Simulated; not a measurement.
Input and output of a self-consistent single point for the (001) slab of ZrC (cut from a parent of space group no. 225; 8 atoms in the cell) (unnamed code).

Method of the run: PBE, PAW files (plane waves; the unnamed code).

The change in words: vacuum of 6 angstrom (first run: 14 Å). Reference geometry:
```xyz
8
Lattice="3.3334 0.0000 0.0000 -3.3334 3.3334 0.0000 0.0000 0.0000 21.0712" Properties=species:S:1:pos:R:3 pbc="T T T"
C      1.6667     1.6667     9.3571
C      0.0000     0.0000     7.0000
C      1.6667     1.6667    14.0712
C      0.0000     0.0000    11.7141
Zr     0.0000     0.0000     9.3571
Zr     1.6667     1.6667     7.0000
Zr     0.0000     0.0000    14.0712
Zr     1.6667     1.6667    11.7141
```

Reference input (self-consistent single point, DFT, PBE, plane waves, PAW files): basis.ecutwfc = 420 eV; kpoints.mp_grid.grid = 13 13 1; hamiltonian.xc = pbe; hamiltonian.pseudopotentials = {kind: paw} (the program's default PAW files); scf.occupations.method = fermi_dirac; scf.occupations.width = 0.1 eV. This run's input differs from it in these lines:

Unnamed-code input:
```diff
@@ -5,12 +5,12 @@
     - [-3.333372, 3.333372, 0.000000]
-    - [0.000000, 0.000000, 21.071198]
+    - [0.000000, 0.000000, 13.071199]
   atoms:
-    - { symbol: C, position: [1.000000, 0.500000, 0.444071] }
-    - { symbol: C, position: [0.000000, 0.000000, 0.332207] }
-    - { symbol: C, position: [1.000000, 0.500000, 0.667793] }
-    - { symbol: C, position: [0.000000, 0.000000, 0.555929] }
-    - { symbol: Zr, position: [0.000000, 0.000000, 0.444071] }
-    - { symbol: Zr, position: [1.000000, 0.500000, 0.332207] }
-    - { symbol: Zr, position: [0.000000, 0.000000, 0.667793] }
-    - { symbol: Zr, position: [1.000000, 0.500000, 0.555929] }
+    - { symbol: C, position: [1.000000, 0.500000, 0.409841] }
+    - { symbol: C, position: [0.000000, 0.000000, 0.229512] }
+    - { symbol: C, position: [1.000000, 0.500000, 0.770488] }
+    - { symbol: C, position: [0.000000, 0.000000, 0.590159] }
+    - { symbol: Zr, position: [0.000000, 0.000000, 0.409841] }
+    - { symbol: Zr, position: [1.000000, 0.500000, 0.229512] }
+    - { symbol: Zr, position: [0.000000, 0.000000, 0.770488] }
+    - { symbol: Zr, position: [1.000000, 0.500000, 0.590159] }
 basis:
```

Log, with long lists cut:

```
SCF iter   1: F=—  HF=-17754.038115 eV  |F-HF|=—  |Δ(HF+E_count)|=         —  Δρ=1.26e-1  dr2=4.40e1  ethr=3.10e-3  ⟨swp⟩=6.2  Hψ=4718  notcnv=0
all-band conjugate gradients solve this SCF's bands
preconditioner: auto → LDOS
SCF iter   2: F=—  HF=-17833.754199 eV  |F-HF|=—  |Δ(HF+E_count)|=    7.97e1  Δρ=3.48e-1  dr2=1.41e3  ethr=3.10e-3  ⟨swp⟩=11.3  Hψ=8199  notcnv=0  defer=31  recentre
   [... lines left out ...]
SCF iter   9: F=—  HF=-17743.718963 eV  |F-HF|=—  |Δ(HF+E_count)|=   4.98e-5  Δρ=1.20e-4  dr2=1.13e-4  ethr=1.54e-6  ⟨swp⟩=2.0  Hψ=1491  notcnv=0  defer=12
SCF iter  10: F=—  HF=-17743.718951 eV  |F-HF|=—  |Δ(HF+E_count)|=   1.26e-5  Δρ=1.95e-5  dr2=1.33e-6  ethr=1.76e-7  ⟨swp⟩=2.1  Hψ=1519  notcnv=0  defer=12
SCF iter  11: F=—  HF=-17743.719019 eV  |F-HF|=—  |Δ(HF+E_count)|=   6.82e-5  Δρ=4.23e-6  dr2=2.10e-8  ethr=1.56e-10  ⟨swp⟩=11.0  Hψ=7433  notcnv=0
SCF iter  12: F=-17743.719019 eV  HF=-17743.719019 eV  |F-HF|=4.29e-10  |Δ(HF+E_count)|=   1.31e-8  Δρ=1.01e-6  dr2=1.42e-9  ethr=3.27e-11  ⟨swp⟩=2.0  Hψ=4067  notcnv=0
SCF 1 converged in 12 iterations: F = -17743.719019 eV  dr2 = 1.42e-9
Free energy (F): -17743.719019 eV
Internal energy: -17743.673204 eV  (E = F + TS)
E sigma→0 (E₀):  -17743.696112 eV
Entropy (-TS):   -0.045814 eV (-5.727 meV/atom)
Fermi energy:    9.701278 eV
--- Forces (eV/Å), atoms counted from 1 ---
  atom   1  C      0.00000000     0.00000000    -0.54871398
  atom   2  C      0.00000000     0.00000000    -0.46087513
  atom   3  C      0.00000000     0.00000000     0.46087513
  atom   4  C      0.00000000    -0.00000000     0.54871398
  atom   5  Zr     0.00000000     0.00000000     0.06548581
  atom   6  Zr     0.00000000     0.00000000     1.23226761
  atom   7  Zr     0.00000000     0.00000000    -1.23226761
  atom   8  Zr     0.00000000     0.00000000    -0.06548581
--- Stress (GPa, compression-positive) ---
       -5.768887       0.000000       0.000000
        0.000000      -5.768887       0.000000
        0.000000       0.000000      -4.545185
  P = ⅓ Tr σ = -5.3610 GPa (-53.610 kbar)
  The stress holds the Pulay correction. Without it, at fixed plane waves, as pw.x and ABINIT print it: P = -5.4397 GPa
```

The run converged in 12 iterations. Against the reference run the free energy rises by 2.9 meV/atom and the largest force goes from 1.157 to 1.232 eV/Å.

The starting cell has typed, rounded lattice constants, without a prior relaxation at this level. The slab is cut from that crystal, and its faces are unrelaxed. Its lattice was rescaled by up to half a per cent. Spin polarisation is off, though cut faces can carry moments; the slab shows no gap. Forces in this geometry exceed 1 eV/Å.
